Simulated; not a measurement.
## Point defect C vacancy + C vacancy + Tl interstitial in diamond

The numbers are results of PBE, PAW (plane waves to 420 eV), not measurements. A supercell of 64 sites (2×2×2 repeats of a cell of 8 atoms) was used; the energies come from a 2×2×2 shifted sampling of its zone. Sites at the start: the C site; C 1.55 Å away; midway between the emptied sites. Charged cells carry a point-charge image correction with potential alignment at far atoms. Dielectric constants: PBE linear response of the host. Host gap at this level: 4.13 eV. A cell of this size leaves errors of a few tenths of an eV. PBE underestimates the host's gap, which shifts levels and can delocalise carriers. Spin–orbit coupling is left out, which matters for these heavy elements. Each state is the lowest found from its start.

Formation energies E_f are given with the Fermi level at the valence-band maximum. Chemical conditions: host crystal and elements as references (Δμ(C) = 0.14 eV, Δμ(Tl) = 0.00 eV; Tl taken from its element, since no compound that bounds it was computed at this level; only phases computed here count, gases as isolated molecules at 0 K). Reference phases: C: graphite, Tl: hcp Tl.

The name describes the start; the neighbours show where the atoms ended.

Charges with a result: +1, 0, −1, −2. Others weren't obtained, and one of them could lie lower, also by skipping a charge.

| charge | moment (μB) | point group | largest move off a lattice site (Å) | neighbours of the last Tl atom of the defect at the end (Å) | image correction with alignment (eV) | E_f, host crystal and elements as references (eV) | above the lowest spin state (eV) |
|---|---|---|---|---|---|---|---|
| +1 | not spin-polarised | D3d | 0.18 | C 2.10, C 2.10, C 2.10, C 2.10, C 2.10, C 2.10 | 0.86 | 11.41 | 0.00 |
| +1 | 0.0 | D3d | 0.18 | C 2.10, C 2.10, C 2.10, C 2.10, C 2.10, C 2.10 | 0.86 | 11.41 | 0.00 |
| 0† | fractional | – | 0.19 | C 2.11, C 2.11, C 2.11, C 2.11, C 2.11, C 2.11 | 0.00 | 12.68 | 0.00 |
| −1† | fractional | – | 0.20 | C 2.12, C 2.12, C 2.12, C 2.12, C 2.12, C 2.12 | -0.12 | – | 0.00 |
| −1† | not spin-polarised | – | 0.20 | C 2.12, C 2.12, C 2.12, C 2.12, C 2.12, C 2.12 | -0.11 | – | 0.01 |
| −2† | fractional | – | 0.21 | C 2.13, C 2.13, C 2.13, C 2.13, C 2.13, C 2.13 | 0.51 | – | 0.00 |

† Not settled in this cell, so no level is given: charge 0: fractional moment, a level filled in part; charge −1: fractional moment, a level filled in part, a large or scattered potential alignment; charge −2: fractional moment, a level filled in part, a large or scattered potential alignment.

Point groups are those of the whole cell at tolerances of 0.03 and 0.1 Å ("near" where only the looser one holds); none is given for unsettled states.

Starting moments that weren't kept: charge +1 began with 2 μB and ended with 0.0; charge −1 began with 2 μB and ended with 0.5; charge −2 began with 1 μB and ended with 0.5.

Flagged in the runs: a doubtful potential alignment.

All states together cost very roughly 22 core-minutes.
